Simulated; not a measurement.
**A computed series for Ru: response to strain**

The reference is Ru in the hcp (Mg type) structure (space group P6_3/mmc, No. 194; a = 2.7043 Å, c = 4.2629 Å; relaxed with 0.1 eV smearing). Axes: x lies along a and z along c of the hexagonal cell.

Strains are applied to the cell and any free atomic positions relax; under biaxial strain the out-of-plane vector relaxes too.

Method: r2SCAN, PAW, cutoff 500 eV, no spin-orbit coupling.

Candidates:
(a) biaxial strain −2.50 %, plane normal [001], relaxed out of plane
(b) biaxial strain −2.00 %, plane normal [001], relaxed out of plane
(c) biaxial strain −1.00 %, plane normal [001], relaxed out of plane

Notes on the quantities. in-plane stress: mean in-plane stress (compression positive).

Question: Order them by in-plane stress, lowest first.

Answer: (c) biaxial strain −1.00 %, plane normal [001], relaxed out of plane (+7.4 GPa), (b) biaxial strain −2.00 %, plane normal [001], relaxed out of plane (+15.8 GPa), (a) biaxial strain −2.50 %, plane normal [001], relaxed out of plane (+20.4 GPa)

No phonon test of stability was made. All final runs are without spin polarisation.
